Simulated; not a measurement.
We look at the surface energy of the Ru(0001) slab, the mean of its two faces. Reaction: 10 Ru (hcp) → cell A.

A: a slab of Ru (hcp, P6₃/mmc) cut along (0001), 10 atoms, hexagonal cell of 2.72 Å (6.4 Å²), symmetry P-3m1, 19.2 Å thick under 16 Å of vacuum, in-plane vectors held at the crystal's; planes from bottom to top: Ru × 10; all atoms within 0.5 Å of the crystal's sites, so no reconstruction; spin state with PBE: run without spin.

Setting: static, neutral cells (PAW) whose structures rest at the PBE level. The program runs with its default PAW set. Other levels take these structures. The lattices are those relaxed with PBE, so at other levels the solids can be strained, which can shift their values either way. A dispersion term was computed beside PBE (D3(BJ)) and r2SCAN (D4) only, and is taken off here.

Measured surface energy, not of this face alone: 3.04 J/m² (estimated from liquid surface tension; average face; as tabulated in arXiv:1906.07467). It is no value for one ideal face, so it sets the scale and ranks no level.

Question: What do the levels (PBE, LDA, PBEsol, RPBE, r2SCAN) give beside the measured value?

Answer: 
| Functional | computed (J/m²) | computed less measured |
|---|---|---|
| PBE | 2.63 | -0.41 |
| LDA | 3.20 | 0.16 |
| PBEsol | 3.04 | 0.00 |
| RPBE | 2.40 | -0.64 |
| r2SCAN | 2.85 | -0.19 |

The levels span 0.80 J/m², from RPBE (2.40) to LDA (3.20).
